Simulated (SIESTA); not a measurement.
**SIESTA run on GeSe (Pnma, 8 atoms in the cell): self-consistent single point**

Computed with SIESTA with GGA PBE, numerical atomic orbitals TZP, PseudoDojo PBE standard norm-conserving potentials (rewritten from UPF to PSML).

Input as run:

```
# files in the folder: Ge.psml Se.psml (PseudoDojo PBE standard)
SystemName  GeSe
SystemLabel gese

NumberOfAtoms                8
NumberOfSpecies              2
%block ChemicalSpeciesLabel
  1 32 Ge
  2 34 Se
%endblock ChemicalSpeciesLabel
LatticeConstant              1.0 Ang
%block LatticeVectors
    11.048919000    0.000000000    0.000000000
     0.000000000    3.717506000    0.000000000
     0.000000000    0.000000000    4.578536000
%endblock LatticeVectors
AtomicCoordinatesFormat      Ang
%block AtomicCoordinatesAndAtomicSpecies
     1.426415443    0.929376500    0.544845784  1
     9.622503557    2.788129500    4.033690216  1
     4.098044057    2.788129500    2.834113784  1
     6.950874943    0.929376500    1.744422216  1
     9.383625928    0.929376500    2.360097952  2
     1.665293072    2.788129500    2.218438048  2
     7.189752572    2.788129500    0.070829952  2
     3.859166428    0.929376500    4.507706048  2
%endblock AtomicCoordinatesAndAtomicSpecies

XC.functional                GGA
XC.authors                   PBE
PAO.BasisSize                TZP
PAO.EnergyShift              0.01 Ry
MeshCutoff                   300 Ry
%block kgrid.MonkhorstPack
    2   0   0  0.0
    0   4   0  0.0
    0   0   3  0.0
%endblock kgrid.MonkhorstPack
OccupationFunction           FD
ElectronicTemperature        10 K

MaxSCFIterations             150
SCF.Mixer.Method             Pulay
SCF.Mixer.Weight             0.2
SCF.Mixer.History            6
SCF.DM.Tolerance             1.0E-04
Diag.ParallelOverK           true
WriteForces                  true
Charge.Mulliken              end
```

Log, with long lists cut:

```
reinit: Reading from file input.fdf

reinit: System Name: GeSe
reinit: System Label: gese

coor:   Atomic-coordinates input format  =     Cartesian coordinates
coor:                                          (in Angstroms)

siesta: Atomic coordinates (Bohr) and species
siesta:      2.69553   1.75627   1.02961  1        1
siesta:     18.18390   5.26880   7.62257  1        2
siesta:      7.74418   5.26880   5.35570  1        3
siesta:     13.13525   1.75627   3.29648  1        4
siesta:     17.73248   1.75627   4.45994  2        5
siesta:      3.14695   5.26880   4.19224  2        6
siesta:     13.58666   5.26880   0.13385  2        7
siesta:      7.29277   1.75627   8.51833  2        8

siesta: System type = bulk

initatomlists: Number of atoms, orbitals, and projectors:      8   176   144

siesta: ******************** Simulation parameters ****************************
redata: Spin configuration                          = none
redata: Time-Reversal Symmetry                      = T
redata: Number of Atomic Species                    =        2
redata: Mesh Cutoff                                 =   300.0000 Ry
redata: Net charge of the system                    =     0.0000 |e|
redata: Min. number of SCF Iter                     =        0
redata: Max. number of SCF Iter                     =      150
redata: SCF convergence failure will abort job
redata: SCF mix quantity                            = Hamiltonian
redata: Mix DM or H after convergence               =   F
redata: Recompute H after scf cycle                 =   F
redata: Mix DM in first SCF step                    =   T
redata: No kicks to SCF
redata: DM Mixing Weight for Kicks                  =     0.5000
redata: Require Harris convergence for SCF          =   F
redata: Harris energy tolerance for SCF             =     0.000100 eV
redata: Require DM convergence for SCF              =   T
   [... lines left out ...]
diag: Parallel distribution                         =     1 x     1
diag: Used triangular part                          = Lower
diag: Absolute tolerance                            =  0.100E-15
diag: Orthogonalization factor                      =  0.100E-05
diag: Memory factor                                 =  1.0000

superc: Internal auxiliary supercell:     3 x     5 x     5  =      75
superc: Number of atoms, orbitals, and projectors:    600  13200  10800

                        Single-point calculation

superc: Internal auxiliary supercell:     3 x     5 x     5  =      75
superc: Number of atoms, orbitals, and projectors:    600  13200  10800

outcell: Unit cell vectors (Ang):
       11.048919    0.000000    0.000000
        0.000000    3.717506    0.000000
        0.000000    0.000000    4.578536

outcell: Cell vector modules (Ang)   :   11.048919    3.717506    4.578536
outcell: Cell angles (23,13,12) (deg):     90.0000     90.0000     90.0000
outcell: Cell volume (Ang**3)        :    188.0607
new_DM -- step:     1
Initializing Density Matrix...

Attempting to read DM from file... Failed...
DM filled with atomic data:

InitMesh: MESH = 120 x 40 x 48 = 230400
InitMesh: Mesh cutoff (required, used) =   300.000   303.760 Ry

stepf: Fermi-Dirac step function
        iscf     Eharris(eV)        E_KS(eV)     FreeEng(eV)     dDmax    Ef(eV) dHmax(eV)
   scf:    1   -22914.166607   -22909.054792   -22909.054792  0.984280 -3.097923  2.764030
   scf:    2   -22910.025847   -22909.578664   -22909.578664  0.021048 -3.295227  1.923007
   scf:    3   -22910.002178   -22909.855949   -22909.855949  0.032701 -3.234403  0.529018
   scf:    4   -22909.882367   -22909.872313   -22909.872313  0.018377 -3.018665  0.136531
   scf:    5   -22909.874257   -22909.873522   -22909.873522  0.006021 -3.084944  0.033531
   scf:    6   -22909.873690   -22909.873632   -22909.873632  0.002391 -3.107764  0.013085
   scf:    7   -22909.873646   -22909.873642   -22909.873642  0.000282 -3.106903  0.004889
   scf:    8   -22909.873649   -22909.873646   -22909.873646  0.000298 -3.106546  0.000368
   scf:    9   -22909.873646   -22909.873646   -22909.873646  0.000005 -3.106683  0.000134
SCF Convergence by DM+H criterion
max |DM_out - DM_in|         :     0.0000051176
max |H_out - H_in|      (eV) :     0.0001344756
SCF cycle converged after 9 iterations

Using DM_out to compute the final energy and forces

siesta: E_KS(eV) =           -22909.8736

siesta: E_KS - E_eggbox =    -22909.8736

siesta: Atomic forces (eV/Ang):
     1   -1.225323    0.000000   -0.922524
     2    1.225323    0.000000    0.922524
     3    1.225323   -0.000000   -0.922524
     4   -1.225323   -0.000000    0.922524
     5    0.868542   -0.000000   -0.879920
     6   -0.868542    0.000000    0.879920
     7   -0.868542    0.000000   -0.879920
     8    0.868542    0.000000    0.879920
   Tot    0.000000    0.000000   -0.000000
   Max    1.225323
   Res    0.804269    sqrt( Sum f_i^2 / 3N )
   Max    1.225323    constrained

Stress tensor Voigt[x,y,z,yz,xz,xy] (kbar):      -77.94     -104.90      -77.16        0.00        0.00        0.00
(Free)E + p*V (eV/cell)   -22899.7008
Target enthalpy (eV/cell)   -22909.8736

siesta: Program's energy decomposition (eV):
siesta: Ebs     =     -3580.942506
siesta: Eions   =     23602.368536
siesta: Ena     =       725.358741
siesta: Ekin    =     15863.587453
siesta: Enl     =    -10919.761992
siesta: Eso     =         0.000000
siesta: Edftu   =         0.000000
siesta: DEna    =        35.042529
siesta: DUscf   =         1.086683
siesta: DUext   =         0.000000
siesta: Ex      =     -4751.718264
siesta: Ec      =      -261.100261
siesta: Exc     =     -5012.818525
siesta: Eharris =    -22909.873646
siesta: Etot    =    -22909.873646
siesta: FreeEng =    -22909.873646

siesta: Atomic forces (eV/Ang):
siesta:      1   -1.225323    0.000000   -0.922524
siesta:      2    1.225323    0.000000    0.922524
siesta:      3    1.225323   -0.000000   -0.922524
siesta:      4   -1.225323   -0.000000    0.922524
siesta:      5    0.868542   -0.000000   -0.879920
siesta:      6   -0.868542    0.000000    0.879920
siesta:      7   -0.868542    0.000000   -0.879920
siesta:      8    0.868542    0.000000    0.879920
siesta: ----------------------------------------
   [... lines left out ...]
siesta: Cell volume =        188.060723 Ang**3
siesta:          86.66681439         40.23322551  kBar
   [... lines left out ...]
               4px     4py     4pz     4px     3dxy    3dyz    3dz2    3dxz
               3dx2-y2 4dxy    4dyz    4dz2    4dxz    4dx2-y2
   5 15.739   1.358  -0.084   0.435   0.737   0.928   0.841  -0.090  -0.150
             -0.171   0.585   0.541   0.662   2.002   2.002   2.003   2.001

              2.002   0.020   0.043   0.026   0.020   0.030
   6 15.739   1.358  -0.084   0.435   0.737   0.928   0.841  -0.090  -0.150
             -0.171   0.585   0.541   0.662   2.002   2.002   2.003   2.001

              2.002   0.020   0.043   0.026   0.020   0.030
   7 15.739   1.358  -0.084   0.435   0.737   0.928   0.841  -0.090  -0.150
             -0.171   0.585   0.541   0.662   2.002   2.002   2.003   2.001

              2.002   0.020   0.043   0.026   0.020   0.030
   8 15.739   1.358  -0.084   0.435   0.737   0.928   0.841  -0.090  -0.150
             -0.171   0.585   0.541   0.662   2.002   2.002   2.003   2.001

              2.002   0.020   0.043   0.026   0.020   0.030

mulliken: Qtot =      120.000

Mulliken Atomic Populations:
Atom #   charge [q] valence [e]  Species
     1    -0.260676   14.260676  Ge
     2    -0.260676   14.260676  Ge
     3    -0.260676   14.260676  Ge
     4    -0.260676   14.260676  Ge
     5     0.260676   15.739324  Se
     6     0.260676   15.739324  Se
     7     0.260676   15.739324  Se
     8     0.260676   15.739324  Se
 Total     0.000000
```

The run converged in 9 iterations.

The starting cell comes from a database of computed structures (which also holds hypothetical and non-ambient phases and stackings), without a prior relaxation at this level. Its lattice was rescaled by a random factor within 2.5 % of one. Values carry the incompleteness of an atom-centred basis. The Mulliken charges depend strongly on that basis: they make Ge negative and Se positive, against their electronegativities, and some orbital populations are negative, so they don't show the real direction of charge transfer. With a pressure of about 9 GPa the cell is away from its equilibrium volume at this level. Forces in this geometry exceed 1 eV/Å.

Cost on one core of a shared machine: roughly 50 s.
